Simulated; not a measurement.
# Na2S: response to strain

Consider Na2S in the anti-fluorite structure (space group Fm-3m, No. 225; a = 6.5014 Å). Axes: x, y, z lie along the cube axes.

Strains are applied to the cell and any free atomic positions relax; under biaxial strain the out-of-plane vector relaxes too.

Computed with PBEsol, scalar-relativistic without spin-orbit coupling.

| biaxial strain, plane normal [001], relaxed out of plane (%) | band gap (eV) |
|---|---|
| 0 | 2.43 |
| 0.5 | 2.40 |
| 1 | 2.36 |
| 1.5 | 2.33 |
| 2 | ? |
| 2.5 | 2.27 |
| 3 | 2.24 |

Question: Fit E_g = E₀ + Dε (ε in %) to the rows shown and predict the withheld row.

Answer: Least squares on the printed values gives E₀ = 2.43 eV, D = -63.5 meV per % of strain (largest residual 0.00 eV); this predicts 2.30 eV, and the run gives 2.30 eV, in agreement.

Whether these cells are dynamically stable was not tested.
